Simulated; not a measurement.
Band structure of N2 (P2_13, 8 atoms in the cell).

```xyz
8
Lattice="5.8151 0.0000 0.0000 0.0000 5.8151 0.0000 0.0000 0.0000 5.8151" Properties=species:S:1:pos:R:3 pbc="T T T"
N      0.3716     0.3716     0.3716
N      2.5360     5.4435     3.2791
N      3.2791     2.5360     5.4435
N      5.4435     3.2791     2.5360
N      5.5484     5.5484     5.5484
N      3.1742     0.2667     2.6409
N      2.6409     3.1742     0.2667
N      0.2667     2.6409     3.1742
```

Level of theory: PBE, PAW files (plane waves).

Settings: basis.ecutwfc = 420 eV; kpoints.mp_grid.grid = 6 6 6; hamiltonian.xc = pbe; hamiltonian.pseudopotentials = {kind: paw} (the program's default PAW files); scf.occupations.method = fermi_dirac; scf.occupations.width = 0.02 eV; kpoints.band_path.npoints = 8.

The starting cell comes from a database of computed structures (which also holds hypothetical and non-ambient phases and stackings), without a prior relaxation at this level.

### Question
Predict the gap along the standard path and the places of the band edges.

### Answer
The gap along the path is 7.47 eV, from X to Γ; the smallest direct gap on it is 7.49 eV.

Levels in eV from the top of the valence band on the path, bands 17 to 24:
```tsv
point	17	18	19	20	21	22	23	24
Γ	-0.74	-0.02	-0.02	-0.02	7.47	7.47	7.47	8.20
X	-0.27	-0.27	0.00	0.00	7.68	7.68	7.98	7.98
M	-0.16	-0.16	-0.12	-0.12	7.98	7.98	8.00	8.00
R	-0.18	-0.18	-0.18	-0.18	8.00	8.00	8.00	8.00
```

Keys are those of the program.
